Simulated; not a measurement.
## Input and output of a self-consistent single point for GeTe (R3m, 2 atoms in the cell) (unnamed code)

Computed with PBE, PAW files (plane waves; the unnamed code).

Input as run:

Unnamed-code input:
```yaml
crystal:
  lattice:
    - [2.100778, 1.212885, 3.690064]
    - [-2.100778, 1.212885, 3.690064]
    - [0.000000, -2.425771, 3.690064]
  atoms:
    - { symbol: Ge, position_ang: [0.000000, -0.000001, 10.984177] }
    - { symbol: Te, position_ang: [-0.000000, -0.000001, 5.853663] }
basis:
  ecutwfc: 420.0
kpoints:
  mp_grid:
    grid: [7, 7, 7]
hamiltonian:
  xc: pbe
  pseudopotentials:
    paw: { folder: ./paw }
    kind: paw
scf:
  occupations:
    method: fixed
output:
  forces: true
  eigenvalues: true
  stress: true
```

Output (repeated stretches shortened):

```
WARN dft: RAYON_NUM_THREADS=1 ignored (pool sized by the plan → 1); use --threads N
Pseudopotentials: kind: paw
Pseudopotential: Ge, paw, valence charge 14
Pseudopotential: Te, paw, valence charge 16
Crystal: 2 atoms, lattice volume = 56.414 Å³
Basis set: ecut = 420 eV, 1087 PW (Γ), exchange–correlation on 60×60×60 points (8 copies of the dense FFT grid, shifted against one another)
Bands: 19, of which v1, the nominal top of the filled ones, is band 15 counted from 1 (14 counted from 0)
Symmetry: 6 space group operations
Space group: R3m (ITA 160), of the structure as read, at distance tolerance 3.8e-5 Å
k-points: 44 of 343 (time reversal used)
Initial density: superposition of atomic densities (chi_scale 0.1, normalization cell, long waves kept (reshape's long-wave potential 0.00 eV rms))
Initial wavefunctions: pseudopotential atomic-orbital guess
Eigensolver: davidson
Functional: x = pbe(κ = 0.804, μ = 0.2195149727645171), c = pbe(β = 0.06672455060314922)
SCF iter   1: F=—  HF=-11275.226173 eV  |F-HF|=—  |Δ(HF+E_count)|=         —  Δρ=1.49e-2  dr2=9.11e-2  ethr=3.10e-3  ⟨swp⟩=5.0  Hψ=3611  notcnv=0  defer=80
all-band conjugate gradients solve this SCF's bands
preconditioner: auto → none
SCF iter   2: F=—  HF=-11275.228067 eV  |F-HF|=—  |Δ(HF+E_count)|=   1.89e-3  Δρ=7.26e-3  dr2=2.08e-2  ethr=3.04e-4  ⟨swp⟩=2.0  Hψ=1279  notcnv=0  defer=85
SCF iter   3: F=—  HF=-11275.233370 eV  |F-HF|=—  |Δ(HF+E_count)|=   5.30e-3  Δρ=2.39e-3  dr2=6.78e-3  ethr=6.93e-5  ⟨swp⟩=2.6  Hψ=1187  notcnv=0  defer=85
SCF iter   4: F=—  HF=-11275.231290 eV  |F-HF|=—  |Δ(HF+E_count)|=   2.08e-3  Δρ=4.54e-4  dr2=8.90e-5  ethr=2.26e-5  ⟨swp⟩=3.6  Hψ=1567  notcnv=0  defer=86
SCF iter   5: F=—  HF=-11275.231287 eV  |F-HF|=—  |Δ(HF+E_count)|=   2.86e-6  Δρ=1.39e-4  dr2=4.31e-6  ethr=2.97e-7  ⟨swp⟩=2.1  Hψ=1301  notcnv=0  defer=85
SCF iter   6: F=—  HF=-11275.231290 eV  |F-HF|=—  |Δ(HF+E_count)|=   2.65e-6  Δρ=2.19e-5  dr2=2.16e-7  ethr=1.44e-8  ⟨swp⟩=2.0  Hψ=1462  notcnv=0  defer=85
SCF iter   7: F=-11275.231289 eV  HF=-11275.231289 eV  |F-HF|=1.17e-8  |Δ(HF+E_count)|=   1.40e-7  Δρ=6.33e-6  dr2=1.56e-8  ethr=3.33e-10  ⟨swp⟩=10.3  Hψ=5375  notcnv=0
SCF 1 converged in 7 iterations: F = -11275.231289 eV  dr2 = 1.56e-8
SCF converged after 7 iterations
Free energy (F): -11275.231289 eV
Harris-Foulkes:  -11275.231289 eV  (|F-HF|=1.17e-8)
Internal energy: -11275.231289 eV  (E = F + TS)
E sigma→0 (E₀):  -11275.231289 eV
Fermi energy:    8.564989 eV
--- Per-component energies (eV) ---
  E_band       = -410.068014
  E_kinetic    = 262.643393
  E_local      = -3766.006417  (includes V_loc(G=0)·N_el)
  E_nonlocal   = 278.064877
  E_hartree    = 1828.776894
  E_xc         = -194.128621
  E_vxc        = -166.672978  (∫ρ·V_xc dr)
  E_paw        = -6677.940758  (= ΣΔE_a)
  E_vpaw       = -675.649448  (= ΣTr[D̂ρ^β])
  E_aug_tail   = 0.000106  (compensation charges beyond the density's cutoff)
  E_ewald      = -3006.640764
  E_smearing   = -0.000000  (= −TS)
  E_closure    = 0.000000  (closes the sum)
  Σ components = -11275.231289   (vs F -11275.231289, Δ=0.00e0)
--- Forces (eV/Å), atoms counted from 1 ---
  atom   1  Ge     0.00000000    -0.00000001     0.13887991
  atom   2  Te     0.00000000     0.00000001    -0.13888438
  max |Σ_I F_I| component: 4.47e-6 eV/Å
--- Stress (GPa, compression-positive) ---
        0.685674      -0.000000       0.000000
        0.000000       0.685674       0.000000
        0.000000       0.000000       0.339065
  P = ⅓ Tr σ = 0.5701 GPa (5.701 kbar)
  The stress holds the Pulay correction. Without it, at fixed plane waves, as pw.x and ABINIT print it: P = 0.5462 GPa
--- Band table (eV; the first three rows and the last of 44) ---
  k-point 0: bands = ["-28.2298", "-28.2298", "-28.2137", "-28.2137", "-28.2076", "-16.0838", "-16.0838", "-16.0739", "-16.0739", "-16.0702", "-4.2826", "3.6817", "6.8805", "7.0448", "7.0448", "11.1459", "11.8602", "11.8602", "14.7188"]
  k-point 1: bands = ["-28.2298", "-28.2294", "-28.2138", "-28.2137", "-28.2073", "-16.0842", "-16.0835", "-16.0741", "-16.0741", "-16.0698", "-4.0802", "2.9192", "6.7799", "6.9702", "7.4304", "10.8995", "11.4298", "11.4362", "14.1028"]
  k-point 2: bands = ["-28.2298", "-28.2286", "-28.2139", "-28.2137", "-28.2068", "-16.0852", "-16.0828", "-16.0744", "-16.0743", "-16.0689", "-3.5091", "1.4167", "6.7422", "6.8326", "7.9270", "9.9944", "10.4933", "10.5987", "14.7283"]
  k-point 43: bands = ["-28.2299", "-28.2295", "-28.2131", "-28.2130", "-28.2069", "-16.0854", "-16.0845", "-16.0733", "-16.0729", "-16.0693", "-3.0017", "0.3870", "5.6046", "6.8470", "8.0171", "10.2118", "10.2630", "11.9945", "15.7184"]
```

The run converged in 7 iterations.

The starting cell comes from a database of computed structures (which also holds hypothetical and non-ambient phases and stackings), without a prior relaxation at this level. Its lattice was rescaled by up to half a per cent. Spin-orbit coupling is off. The unnamed code's pressure includes its estimate of the finite-basis (Pulay) stress.
